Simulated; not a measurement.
# Cell size and the alloy AlGaN2 ((Al,Ga)N)

Plane-wave PAW runs of the program at PBE (with D3(BJ) for the tetradymite and GeS types), 420 eV, without spin–orbit coupling; cells and atoms relaxed; mixing enthalpies per site of the (first) mixed sublattice against end members in the same cell and mesh; gaps on sampled points. End members are held in the type of the alloy, stable or not. The cost of a cell grows about as the cube of its size, less what the coarser mesh gives back.

```json
[
 {"atoms": "(1) 16", "first-shell order (0 is random)": "-0.17", "mixing enthalpy (meV)": "10", "gap (eV)": "2.82"},
 {"atoms": "(2) 32", "first-shell order (0 is random)": "0.00", "mixing enthalpy (meV)": "12", "gap (eV)": "2.75"},
 {"atoms": "(3) 32", "first-shell order (0 is random)": "0.00", "mixing enthalpy (meV)": "13", "gap (eV)": "2.75"},
 {"atoms": "(4) 64", "first-shell order (0 is random)": "0.00", "mixing enthalpy (meV)": "11", "gap (eV)": "2.76"},
 {"atoms": "(5) 128", "first-shell order (0 is random)": "-0.06", "mixing enthalpy (meV)": "…", "gap (eV)": "…"}
]
```

Task: Fill in the missing entries.

Result: 
- (5) 128, mixing enthalpy (meV): 10
- (5) 128, gap (eV): 2.80
